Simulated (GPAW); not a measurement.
Worked example: self-consistent single point of PbTe (I4mm, 2 atoms in the cell) in GPAW.

Method of the run: GPAW with PBE, LCAO dz(dzp), GPAW PAW datasets PBE (gpaw-data 1.0.1).

The change in words: lattice scaled by 0.98; basis: dzp → dz(dzp). Reference geometry:
```
PbTe
1.0
    0.00000     3.22031     3.22031
    3.22031     0.00000     3.22031
    3.22031     3.22031     0.00000
Te Pb
1 1
Cartesian
  3.22031   3.22031   3.27031
  0.00000   0.00000   0.00000
```

Reference input (self-consistent single point, DFT PBE, LCAO dzp, GPAW PAW datasets PBE (gpaw-data 1.0.1)): mode = lcao; h = 0.18 Å; basis = dzp; xc = PBE; kpts = 3 3 3; mesh shift (steps) = 0 0 0; occupations.name = fermi-dirac; occupations.width = 0.05 eV; symmetry.symmorphic = false; symmetry.tolerance = 0.0005; maxiter = 150. This run's input differs from it in these lines:

```diff
@@ -4,5 +4,5 @@
 atoms = Atoms(['Te', 'Pb'],
-              cell=[[0.000000, 3.220310, 3.220310],
-                    [3.220310, 0.000000, 3.220310],
-                    [3.220310, 3.220310, 0.000000]],
+              cell=[[0.000000, 3.155904, 3.155904],
+                    [3.155904, 0.000000, 3.155904],
+                    [3.155904, 3.155904, 0.000000]],
               scaled_positions=[[0.507763, 0.507763, 0.492237],
@@ -13,3 +13,3 @@
             h=0.18,
-            basis='dzp',
+            basis='dz(dzp)',
             xc='PBE',
```

Output (repeated stretches shortened):

```
     iter     time        total  log10-change:
                         energy   eigst   dens
iter:   1 --:--:--    -6.644413        c
iter:   2 --:--:--    -6.636670        c -1.63
iter:   3 --:--:--    -6.602234        c -1.66
iter:   4 --:--:--    -6.597441        c -2.11
iter:   5 --:--:--    -6.597227c       c -2.51
iter:   6 --:--:--    -6.596976c       c -2.78
iter:   7 --:--:--    -6.596970c       c -3.49
iter:   8 --:--:--    -6.596968c       c -3.91
iter:   9 --:--:--    -6.596968c       c -5.15c
Converged after 9 iterations.

Dipole moment: (-2.174553, -2.174553, -2.109980) |e|*Ang

Energy contributions relative to reference atoms: (reference = -752065.146798)

Kinetic:        +35.398111
Potential:      -32.766716
External:        +0.000000
XC:              -9.372378
Entropy (-ST):   -0.000000
Local:           +0.144014
SIC:             +0.000000
--------------------------
Free energy:     -6.596968
Extrapolated:    -6.596968

Showing only first 2 kpts
 Kpt  Band  Eigenvalues  Occupancy
  0     8      5.06756    2.00000
  0     9      5.06766    2.00000
  0    10     10.92456    0.00000
  0    11     10.92508    0.00000

  1     8      4.37854    2.00000
  1     9      4.86511    2.00000
  1    10      9.87410    0.00000
  1    11      9.94637    0.00000

Fermi level: 7.28437

Gap: 1.899 eV
Transition (v -> c):
  (s=0, k=5, n=9, [0.33, 0.33, 0.33]) -> (s=0, k=5, n=10, [0.33, 0.33, 0.33])
No difference between direct/indirect transitions
Energy (eV): -6.596968

Forces in eV/Ang:
  0 Te    0.00000   -0.00000   -0.03121
  1 Pb    0.00000    0.00000    0.02330
```

The run converged in 9 iterations. Against the reference run the free energy goes up by 253 meV/atom, the largest force moves little (0.033 to 0.031 eV/Å) and the gap on the mesh moves little (1.905 to 1.899 eV). Both gaps are far too large as band gaps of PbTe: its band edges lie at L, which the Γ-centred 3×3×3 mesh misses. The forces on the two atoms should cancel but don't, so the small change in the largest force is within the numerical error.

The starting cell has typed, rounded lattice constants, without a prior relaxation at this level. Its lattice was rescaled by up to half a per cent. One atom was moved a little off its site on purpose. For this run, on top of that: lattice scaled by 0.98. Spin-orbit coupling is off. Values carry the incompleteness of an atom-centred basis.
